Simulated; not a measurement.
# A computed series for TiC: element substitutions

The parent structure is TiC in the rock salt structure (space group Fm-3m, No. 225; a = 4.333 Å).

Each row replaces one element on all its sites; cell and atoms are relaxed.

Method: Kohn–Sham DFT with the PBE functional, run with PAW and 420 eV plane waves, spin-orbit coupling left out, earlier PAW set.

Candidates:
(a) C → B
(b) Ti → Ca
(c) Ti → Cd
(d) Ti → Be

For the base:

- Lattice parameter a: 4.333 Å

**Question.** Order them by lattice parameter a, lowest first.

**Answer.** (d) Ti → Be (3.865 Å), (a) C → B (4.531 Å), (c) Ti → Cd (4.834 Å), (b) Ti → Ca (5.227 Å)

Stability against distortions was not tested. As relaxed here, TiB, CaC, CdC and BeC are hypothetical phases, not in the database extracts checked. The final runs are not spin-polarised. An odd electron count without spin: TiB.
